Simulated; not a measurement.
Response to strain in Zr

Start from Zr in the hcp (Mg type) structure (space group P6_3/mmc, No. 194; relaxed with 0.1 eV smearing).

```yaml
crystal:
  lattice:
    - [3.23041, 0.00000, 0.00000]
    - [-1.61520, 2.79762, 0.00000]
    - [0.00000, 0.00000, 5.17879]
  atoms:
    - { symbol: Zr, position: [0.66667, 0.33333, 0.75000] }
    - { symbol: Zr, position: [0.33333, 0.66667, 0.25000] }
```

Cartesian axes are those of the cell as printed.

Strains are applied to the cell and any free atomic positions relax.

Method: Kohn–Sham DFT with the PBE functional, run with PAW and 420 eV plane waves, no SOC.

Candidates:
(a) uniaxial strain ε_zz = +1.50 %
(b) uniaxial strain ε_zz = +3.00 %
(c) uniaxial strain ε_zz = −2.00 %

Notes on the quantities. energy relative to the base: free energy F.

Order them by energy relative to the base, lowest first.

(a) uniaxial strain ε_zz = +1.50 % (+2.6 meV/atom), (c) uniaxial strain ε_zz = −2.00 % (+4.9 meV/atom), (b) uniaxial strain ε_zz = +3.00 % (+10 meV/atom)

Stability against distortions was not tested. The final runs are not spin-polarised.
